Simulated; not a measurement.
```
CELL_PARAMETERS angstrom
     22.00000     0.00000     0.00000
      0.00000    19.00000     0.00000
      0.00000     0.00000     2.65715
ATOMIC_POSITIONS crystal
  Rh 0.26084 0.50000 0.00000
  Rh 0.31771 0.39918 0.50000
  Rh 0.31771 0.60082 0.50000
  Rh 0.37890 0.30254 0.00000
  Rh 0.37878 0.50000 0.00000
  Rh 0.37890 0.69746 0.00000
  Rh 0.43943 0.39940 0.50000
  Rh 0.43943 0.60060 0.50000
  Rh 0.50000 0.30023 0.00000
  Rh 0.50000 0.50000 0.00000
  Rh 0.50000 0.69977 0.00000
  Rh 0.56057 0.39940 0.50000
  Rh 0.56057 0.60060 0.50000
  Rh 0.62110 0.30254 0.00000
  Rh 0.62122 0.50000 0.00000
  Rh 0.62110 0.69746 0.00000
  Rh 0.68229 0.39918 0.50000
  Rh 0.68229 0.60082 0.50000
  Rh 0.73916 0.50000 0.00000
```

Computed with PBE (plane waves to 420 eV, PAW). Mesh 1×1×24. No spin polarisation, so a magnetic state wasn't tested. One-dimensional cell, images about 11 Å apart. A model structure. Symmetry and one short period hold its shape; lower forms weren't sought. Buckling under compression is shut out by symmetry and the short period.

### Question
Say what this body is, and give its properties.

### Answer
Bare Rh wire along [110], 19 atoms a period. An idealised model, cut from the bulk lattice.
- largest distance between nuclei across the axis: 10.52 Å
- energy over the bulk Rh: +740 meV/atom
- PBE gap: none (under 0.01 eV)
- work function (PBE): 4.83 eV
- axial stiffness dF/dε: 383 nN
